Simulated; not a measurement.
A computed series for InP: response to strain

Take InP in the zinc blende structure (space group F-43m, No. 216; a = 5.960 Å) as the base. Axes: x, y, z lie along the cube axes.

Strains are applied to the cell and any free atomic positions relax; under biaxial strain the out-of-plane vector relaxes too.

Level of theory: plane-wave PAW DFT at the PBE level (unnamed code 420 eV), scalar-relativistic without spin-orbit coupling.

Candidates:
(a) biaxial strain −2.22 %, plane normal [001]
(b) uniaxial strain ε_yy = +4.13 %
(c) biaxial strain −1.22 %, plane normal [001]

Notes on the quantities. energy relative to the base: free energy F.

Task: Order them by energy relative to the base, highest first.

Result: (b) uniaxial strain ε_yy = +4.13 % (+12 meV/atom), (a) biaxial strain −2.22 %, plane normal [001] (+7.2 meV/atom), (c) biaxial strain −1.22 %, plane normal [001] (+2.1 meV/atom)

No symmetry-breaking start was tried, so stability is untested. Competing phases were not computed.
